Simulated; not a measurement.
Base system: Cs$_{2}$AgBiBr$_{6}$ (space group Fm-3m, No. 225; a = 11.187 Å). Axes: x, y, z lie along the cube axes.

Structures relaxed with PBEsol (PAW; 420 eV plane waves; no SOC).

Base:

Simulated powder pattern, Co Kα, λ = 1.79026 Å (kinematic, ideal powder, no thermal factors, no anomalous dispersion; the 8 strongest lines at most, above 2 %, up to 2θ = 90°):

```
2θ (°)  I/Imax (%)    hkl
------  ----------  -----
18.42           24  (200)
26.16           73  (220)
32.18           33  (222)
37.33          100  (400)
46.16           33  (422)
53.82           70  (440)
67.33           24  (444)
73.56           18  (642)
```

After one change:

Simulated powder pattern, Co Kα, λ = 1.79026 Å (kinematic, ideal powder, no thermal factors, no anomalous dispersion; the 8 strongest lines at most, above 2 %, up to 2θ = 90°):

| 2θ (°) | I/Imax (%) |
|---|---|
| 25.78 | 76 |
| 26.16 | 37 |
| 31.87 | 51 |
| 36.21 | 54 |
| 37.33 | 100 |
| 52.98 | 74 |
| 53.82 | 35 |
| 66.60 | 38 |

Task: Which change produced these results?
A. uniaxial strain ε_zz = +0.75 %
B. uniaxial strain ε_zz = +3.00 %
C. uniaxial strain ε_zz = +2.25 %
D. uniaxial strain ε_zz = +1.50 %

Result: B, uniaxial strain ε_zz = +3.00 %. Its volume per atom is 36.05 Å³ against 35.00 Å³, and its space group is I4/mmm (No. 139).

Stability against distortions was not tested.
